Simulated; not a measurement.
zinc blende ZnSe, (001) cell, strained to ZnSe +1.0% (held in plane at the lattice of ZnSe strained by +1 %): strain +1.01 and +1.01 % in plane, -1.15 % along the normal after relaxing.

```yaml
crystal:
  lattice:
    - [4.09451, 0.00000, 0.00000]
    - [0.00000, 4.09451, 0.00000]
    - [0.00000, 0.00000, 5.66685]
  atoms:
    - { symbol: Zn, position: [0.00000, 0.00000, 0.00000] }
    - { symbol: Se, position: [0.50000, 0.00000, 0.25000] }
    - { symbol: Zn, position: [0.50000, 0.50000, 0.50000] }
    - { symbol: Se, position: [0.00000, 0.50000, 0.75000] }
```

Levels used, each named beside its values: PBE (plane waves to 420 eV, PAW); r2SCAN (plane waves to 500 eV, PAW); PBE with spin-orbit coupling (plane waves to 420 eV, PAW); HSE06 (plane waves to 420 eV, PAW); HSE06 with spin-orbit coupling (plane waves to 420 eV, PAW). Geometries and values that name no level are of the first. Values not marked SOC have no spin–orbit coupling; PBE gaps are too small against experiment. Its k-point mesh 8×8×6, Fermi–Dirac width 0.01 eV. HSE06 ran on meshes of its own (5×5×4, 4×4×3); its edges and gaps are taken over the mesh and over extra points off it, mostly where PBE has its edges.

All levels ran on one geometry.

```
level       mesh  gap (eV)  valence edge over the mean potential (eV)  conduction edge (eV)
---------  -----  --------  -----------------------------------------  --------------------
PBE        8×8×6      1.07                                       1.35                  2.42
r2SCAN     8×8×6      1.63                                       1.04                  2.67
HSE06      5×5×4      2.16                                       0.72                  2.88
PBE+SOC    8×8×6      0.97                                       1.45                  2.42
HSE06+SOC  4×4×3      2.05                                       0.84                  2.89
```
